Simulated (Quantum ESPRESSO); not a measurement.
Input and output of a self-consistent single point for NaBr (Fm-3m, 2 atoms in the cell) (Quantum ESPRESSO).

Method: PBE, spin-orbit coupling, PseudoDojo fully relativistic norm-conserving (PBE) pseudopotentials (plane waves; Quantum ESPRESSO).

```
CELL_PARAMETERS angstrom
      0.00000     2.96450     2.96450
      2.96450     0.00000     2.96450
      2.96450     2.96450     0.00000
ATOMIC_POSITIONS crystal
  Na 0.00000 0.00000 0.00000
  Br 0.50000 0.50000 0.50000
```

Reference input (self-consistent single point, DFT, PBE, plane waves, PseudoDojo standard norm-conserving (PBE) pseudopotentials): ecutwfc = 90 Ry; occupations = smearing; smearing = fd; degauss = 0.000734986 Ry; potentials = {Na: Na.upf, Br: Br.upf}; K_POINTS = automatic 5 5 5 0 0 0; conv_thr = 1e-10 Ry. This run's input differs from it in these lines:

```diff
@@ -16,2 +16,4 @@
  degauss = 0.000734986
+ noncolin = .true.
+ lspinorb = .true.
 /
```

Its files differ too (potentials: PseudoDojo fully relativistic norm-conserving (PBE)).

Output, abridged:

```
     Self-consistent Calculation

     iteration #  1     ecut=    90.00 Ry     beta= 0.70

     Threshold (ethr) on eigenvalues was too large:
     Diagonalizing with lowered threshold

     total energy              =    -123.11706340 Ry
     estimated scf accuracy    <       0.03146885 Ry

     iteration #  2     ecut=    90.00 Ry     beta= 0.70

     total energy              =    -123.12457357 Ry
     estimated scf accuracy    <       0.00393808 Ry

     iteration #  3     ecut=    90.00 Ry     beta= 0.70

     total energy              =    -123.12535441 Ry
     estimated scf accuracy    <       0.00014390 Ry

   [... 3 blocks of this kind left out ...]

     iteration #  7     ecut=    90.00 Ry     beta= 0.70

     total energy              =    -123.12537415 Ry
     estimated scf accuracy    <          1.3E-09 Ry

     iteration #  8     ecut=    90.00 Ry     beta= 0.70
     End of self-consistent calculation

     the Fermi energy is     2.7028 ev

!    total energy              =    -123.12537415 Ry
     estimated scf accuracy    <          2.1E-11 Ry
     smearing contrib. (-TS)   =       0.00000000 Ry
     internal energy E=F+TS    =    -123.12537415 Ry

     convergence has been achieved in   8 iterations

     Forces acting on atoms (cartesian axes, Ry/au):

     atom    1 type  1   force =     0.00000000    0.00000000    0.00000000
     atom    2 type  2   force =     0.00000000    0.00000000    0.00000000

     Total force =     0.000000     Total SCF correction =     0.000000

          total   stress  (Ry/bohr**3)                   (kbar)     P=       12.15
   0.00008263  -0.00000000  -0.00000000           12.15       -0.00       -0.00
  -0.00000000   0.00008263  -0.00000000           -0.00       12.15       -0.00
  -0.00000000  -0.00000000   0.00008263           -0.00       -0.00       12.15

   JOB DONE.
```

The run converged in 8 iterations. Against the reference run the pressure moves little (1.19 to 1.22 GPa) and the gap on the mesh goes from 4.222 to 4.051 eV.

The starting cell comes from a database of computed structures (which also holds hypothetical and non-ambient phases and stackings), without a prior relaxation at this level. Its lattice was rescaled by a random factor within 2.5 % of one.

Cost on one core of a shared machine: roughly 40 s.
